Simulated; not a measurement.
Computed with PBE (plane waves to 420 eV, PAW).

Electrostatic potential energy of an electron, averaged over planes parallel to the surface, in eV from the Fermi level, for C on the 1x1 (110) surface of bcc W, one in a 2x1 cell, started at the site 'bridge W-W (span 3.2 Å)':

| z (Å) | V (eV) |
|---|---|
| 5.20 | 4.77 |
| 5.49 | 4.77 |
| 5.78 | 4.77 |
| 6.07 | 4.76 |
| 6.36 | 4.75 |
| 6.64 | 4.73 |
| 6.93 | 4.68 |
| 7.22 | 4.59 |
| 7.51 | 4.40 |
| 7.80 | 4.03 |
| 8.09 | 3.28 |
| 8.38 | 1.80 |
| 8.67 | -1.12 |
| 8.96 | -7.23 |
| 9.24 | -15.18 |
| 9.53 | -20.65 |
| 9.82 | -21.00 |
| 10.11 | -16.15 |
| 10.40 | -8.60 |
| 10.69 | -3.55 |
| 10.98 | -4.76 |
| 11.27 | -11.50 |
| 11.56 | -18.73 |
| 11.84 | -21.98 |
| 12.13 | -19.66 |
| 12.42 | -12.84 |
| 12.71 | -5.43 |
| 13.00 | -2.63 |
| 13.29 | -5.68 |
| 13.58 | -13.15 |
| 13.87 | -19.77 |
| 14.16 | -21.83 |
| 14.44 | -18.34 |
| 14.73 | -10.96 |
| 15.02 | -4.14 |
| 15.31 | -2.53 |
| 15.60 | -6.66 |
| 15.89 | -14.40 |
| 16.18 | -20.43 |
| 16.47 | -21.66 |
| 16.76 | -17.81 |
| 17.04 | -11.67 |
| 17.33 | -7.09 |
| 17.62 | -3.97 |
| 17.91 | 0.13 |
| 18.20 | 3.52 |
| 18.49 | 4.93 |
| 18.78 | 5.50 |
| 19.07 | 5.74 |
| 19.36 | 5.83 |
| 19.64 | 5.87 |
| 19.93 | 5.89 |
| 20.22 | 5.90 |
| 20.51 | 5.90 |
| 20.80 | 5.90 |
| 21.09 | 5.90 |
| 21.38 | 5.90 |
| 21.67 | 5.90 |
| 21.96 | 5.90 |

Model: 9-atom slab, 6.6 Å thick at the start under the adsorbate (thin: gaps and levels are the slab's own), 6x12x1 mesh, Fermi-Dirac 0.1 eV, dipole correction, 4 atoms held, the rest relaxed; start symmetry kept, larger cells not searched; no spin, no spin-orbit, no U, no dispersion correction. At the end it is bonded to 4 W. In PBE it is, or lies within 0.03 eV of, the lowest of the starts that converged.

**Question.** The surface cell has an area of 14.34 Å². What dipole along the normal does the step between the two vacuum levels imply?

**Answer.** the top vacuum level lies 1.13 eV above the bottom one; p = −ε₀ A ΔV (ε₀ = 0.005526 e/(V·Å)) gives -0.09 e·Å a cell.
